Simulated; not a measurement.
Start from MoSi₂ (space group I4/mmm, No. 139; a = 3.2168 Å, c = 7.8746 Å; relaxed with 0.1 eV smearing). Axes: x, y, z lie along a, b, c of the conventional cell.

All numbers come from plane-wave PAW DFT at the PBE level (unnamed code 420 eV), without spin-orbit coupling.

Strains are applied to the cell and any free atomic positions relax.

One change was made to it. Results:

The pressure (mean of the normal stresses, compression positive) goes from zero to 0.2 GPa; the energy grows by 6.7 meV/atom; the shortest interatomic distance stays 2.597 Å.

Which change produced these results?
(A) tensor shear ε_xz = +1.71 %
(B) tensor shear ε_xz = +1.43 %
(C) tensor shear ε_xz = +0.86 %
(D) tensor shear ε_xz = +0.57 %

B, tensor shear ε_xz = +1.43 %. For comparison, the energy relative to the base in the other runs: tensor shear ε_xz = +0.86 % gives +2.4 meV/atom; tensor shear ε_xz = +0.57 % gives +1.1 meV/atom; tensor shear ε_xz = +1.71 % gives +9.6 meV/atom.

Stability against distortions was not tested. All final runs are without spin polarisation.
